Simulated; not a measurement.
# ZnTe under load (space group I-4m2): band-edge transport data

Data:

```yaml
crystal:
  lattice:
    - [0.00000, 3.11521, 2.90151]
    - [3.11521, 0.00000, 2.90151]
    - [3.11521, 3.11521, 0.00000]
  atoms:
    - { symbol: Zn, position: [0.50000, 0.50000, 0.50000] }
    - { symbol: Te, position: [0.25000, 0.25000, 0.25000] }
```

Method: r2SCAN with spin-orbit coupling, rigid bands (plane waves, PAW). Condition of this run: uniaxial stress zz = 2 GPa (compression positive) (the target of the relaxation). How the cell was made: cell and atoms relaxed with r2SCAN, then loaded as said.

```
Property                                                                                                                                                             Result
---------------------------------------------------------------------------------------------------------------------------------------  ----------------------------------
band gap                                                                                                                                                            1.48 eV
electron conductivity mass (300 K, dilute)                                                                                               0.118 (x), 0.118 (y), 0.122 (z) mₑ
hole conductivity mass (300 K, dilute)                                                                                                      0.46 (x), 0.46 (y), 0.22 (z) mₑ
effective density of states N_c (300 K)                                                                                                                         9.9e17 cm⁻³
effective density of states N_v (300 K)                                                                                                                         4.3e18 cm⁻³
density-of-states mass, electrons                                                                                                                                  0.116 mₑ
density-of-states mass, holes                                                                                                                                       0.31 mₑ
Seebeck coefficient, n-type 1e19 cm⁻³, 300 K                                                                                                                       -76 μV/K
best n-type power factor at 300 K for τ = 10 fs (best axis; densities from 1e16 to 1e21 cm⁻³ tried, whether or not they can be reached)        18.3 μW/(cm·K²) at 3e20 cm⁻³
Seebeck coefficient, p-type 1e19 cm⁻³, 300 K                                                                                                                       182 μV/K
best p-type power factor at 300 K for τ = 10 fs (best axis; densities from 1e16 to 1e21 cm⁻³ tried, whether or not they can be reached)         5.0 μW/(cm·K²) at 3e20 cm⁻³
```

Rigid bands; masses and Seebeck coefficients take one relaxation time τ for all states and one kind of carrier; polarons and phonon drag are left out.
